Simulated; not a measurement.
Step 1 of the relaxation of O vacancy + Sc on the Zr site + Sc on the Zr site in polar orthorhombic ZrO2, charge 0: positions (Å) and forces (eV/Å). Level of theory: PBE, PAW (plane waves to 420 eV). 2×2×2 shifted k-points, no spin polarisation. The relaxation began from host sites, with small random moves.

```
95
Lattice="10.6476 0.0000 0.0000 0.0000 10.1959 0.0000 0.0000 0.0000 10.2564" Properties=species:S:1:pos:R:3:forces:R:3 pbc="T T T"
Sc     0.1040     1.3539     1.3408    0.4075    1.9275   -2.1701
Sc     2.5047     1.2965     3.9061    2.4964    2.2493    0.7930
Zr     2.8071     3.7912     1.3606    0.2497   -1.7267   -0.2097
Zr     5.1674     3.7398     3.8988   -0.3394   -0.5774   -0.1970
O      1.1785     2.7171     0.1096    0.0482    0.0938   -0.8461
O      1.5151     2.7067     2.6271   -0.8923   -1.3350    0.9208
O      1.9573     0.2884     0.6223   -0.5926    0.4938    0.1971
O      3.3882     4.7716     3.1428   -0.1840    0.4079    0.2059
O      3.8718     2.3668     0.0576   -0.2300    0.1398   -0.0303
O      4.1775     2.3654     2.6369   -0.0166    0.2829   -0.3421
O      4.6106     4.7687     0.5866    0.0074    0.1807   -0.0156
Zr     0.1957     1.4047     6.4645   -0.1154    0.1863    0.3928
Zr     2.4911     1.3530     9.0178    0.0474    0.3816    0.9232
Zr     2.8312     3.7369     6.4589    0.2811   -0.1795   -0.5395
Zr     5.1692     3.7444     9.0248   -0.3647   -0.2652    0.2811
O      0.7214     0.3226     8.2777   -0.0433    0.0253   -0.1072
O      1.1805     2.7565     5.2297    0.0229   -0.2466   -0.4023
O      1.4652     2.7315     7.7468   -0.2049   -0.2224    0.1828
O      1.9877     0.3507     5.7439   -1.1913    0.0572   -0.9029
O      3.3814     4.7614     8.2694    0.0032    0.1600    0.1360
O      3.9037     2.4042     5.1504   -0.5597   -0.4091    0.3303
O      4.1152     2.3678     7.7534    0.0349   -0.0336   -0.1580
O      4.6098     4.7659     5.7172    0.0410    0.2539    0.1527
Zr     0.1702     6.4581     1.3290   -0.3068   -0.2169   -0.5120
Zr     2.5076     6.4544     3.8912    0.3593   -0.0255    0.0869
Zr     2.7966     8.8494     1.2771    1.1143   -0.3132    0.4641
Zr     5.1602     8.8405     3.9025   -0.4199    0.1154   -0.2128
O      0.7175     5.4215     3.1482    0.4194    0.6806   -0.3201
O      1.1973     7.8280     0.0605   -0.0240   -0.1725   -0.2876
O      1.4129     7.8106     2.5830   -0.0670    1.0546    0.7442
O      1.9343     5.4345     0.5797   -0.1493    0.3616    0.0320
O      3.4165     9.8422     3.1933   -1.5111    0.1334   -0.3514
O      3.8717     7.4710     0.0493   -0.1225   -0.1318   -0.1510
O      4.1155     7.4677     2.6128   -0.0149   -0.1657    0.1379
O      4.5946     9.8596     0.5834    0.1420   -0.0423   -0.0610
Zr     0.1574     6.4470     6.4535    0.3339   -0.3527    0.4085
Zr     2.4938     6.4455     9.0227    0.2463   -0.0272   -0.2467
Zr     2.8158     8.8404     6.4572    0.5774   -0.2422    0.2554
Zr     5.1633     8.8330     9.0251   -0.1396    0.1728    0.0808
O      0.7230     5.4276     8.2852   -0.0561    0.1164   -0.1132
O      1.2055     7.8146     5.1835   -0.4592    0.5358   -0.5546
O      1.4561     7.8214     7.7394   -0.0947   -0.0017    0.1220
O      1.9436     5.4368     5.7166   -0.0207    0.1164   -0.1325
O      3.3787     9.8673     8.2836   -0.0481   -0.0978   -0.0904
O      3.8677     7.4623     5.1811   -0.0923   -0.0170    0.0447
O      4.1140     7.4752     7.7519    0.0890   -0.0945   -0.1473
O      4.6002     9.8591     5.7195    0.1812    0.0182    0.1938
Zr     5.4812     1.3601     1.3342   -0.5821    0.2203    0.0460
Zr     7.8194     1.3534     3.9018   -0.5324    1.1788    0.1244
Zr     8.1568     3.7400     1.3274   -0.0315   -0.2132   -0.2103
Zr    10.4938     3.7953     3.8654    0.2025   -1.3448    0.4720
O      6.0364     0.3323     3.1488    0.5880   -0.0930    0.1953
O      6.5267     2.7261     0.0645    0.1290    0.0555   -0.0954
O      6.7837     2.7255     2.6286    0.5708   -0.0763    0.0546
O      7.2705     0.3270     0.5886    0.1810   -0.1504    0.0896
O      8.7124     4.7731     3.1516    0.0179   -0.0071   -0.0492
O      9.1886     2.3644     0.0593   -0.3808    0.0874   -0.1473
O      9.4933     2.3399     2.6315   -0.2851   -0.2521    0.4923
O      9.9238     4.7577     0.5836    0.0383    0.2981    0.1656
Zr     5.4932     1.3611     6.4570   -0.6292    0.0228   -0.1013
Zr     7.8167     1.3520     9.0157    0.1426    0.2223    0.4335
Zr     8.1431     3.7362     6.4558    0.1276    0.1150    0.0818
Zr    10.4831     3.7375     9.0286    0.3362   -0.4644    0.6560
O      6.0431     0.3330     8.2851    0.0574    0.0214   -0.0934
O      6.5331     2.7300     5.1886    0.4203   -0.1226    0.0472
O      6.7765     2.7277     7.7543    0.1016    0.0016   -0.1219
O      7.2612     0.3341     5.7043    0.1822   -0.0513   -0.0154
O      8.7073     4.7754     8.2761    0.0136   -0.1272   -0.1024
O      9.2234     2.4183     5.2016   -0.4883   -0.7575   -0.3537
O      9.4498     2.3733     7.7407   -0.0603   -0.0195    0.0398
O      9.9329     4.7690     5.7176   -0.0721    0.3268   -0.0137
Zr     5.4895     6.4575     1.3366   -0.1315   -0.1194   -0.0665
Zr     7.8251     6.4614     3.8951   -0.6297   -0.5542   -0.3150
Zr     8.1525     8.8481     1.3334   -0.1406   -0.0740   -0.8091
Zr    10.4443     8.8721     3.9252   -1.0643   -3.2283    1.0445
O      6.0464     5.4264     3.1567    0.2508    0.4086   -0.1398
O      6.5310     7.8311     0.0533    0.0992   -0.0543    0.1417
O      6.7894     7.8267     2.6243    0.1887    0.0870    0.0522
O      7.2706     5.4351     0.5816    0.0515   -0.1160    0.0642
O      8.7163     9.8474     3.2052    1.3076   -0.0078    0.0251
O      9.1841     7.4677     0.0626    0.0721    0.0864   -0.0116
O      9.4516     7.4672     2.6155    0.0918    0.4908    0.7304
O      9.9564     9.8644     0.6360   -0.2752   -0.5401    0.3137
Zr     5.4957     6.4533     6.4575   -0.3314   -0.1504    0.1294
Zr     7.8237     6.4457     9.0163   -0.1047    0.0481    0.1763
Zr     8.1448     8.8475     6.4526   -0.6523   -0.1336    0.6708
Zr    10.4775     8.8357     9.0210    0.1173    0.3158    0.2582
O      6.0487     5.4237     8.2826    0.0716    0.2174   -0.1454
O      6.5257     7.8188     5.1914    0.2952    0.0577   -0.0167
O      6.7864     7.8305     7.7516    0.0308   -0.0691   -0.0948
O      7.2689     5.4305     5.7050    0.1010    0.0892    0.0146
O      8.7021     9.8641     8.2839    0.0872   -0.1447   -0.0989
O      9.1850     7.4673     5.1763    0.7038    0.5842   -0.5038
O      9.4438     7.4725     7.7391   -0.0362    0.0124   -0.0749
O      9.8921     9.8198     5.7341    1.0084    0.6758   -0.9233
```

The cell's energy here lies 2.35 eV above the relaxed end, reached after 6 steps.
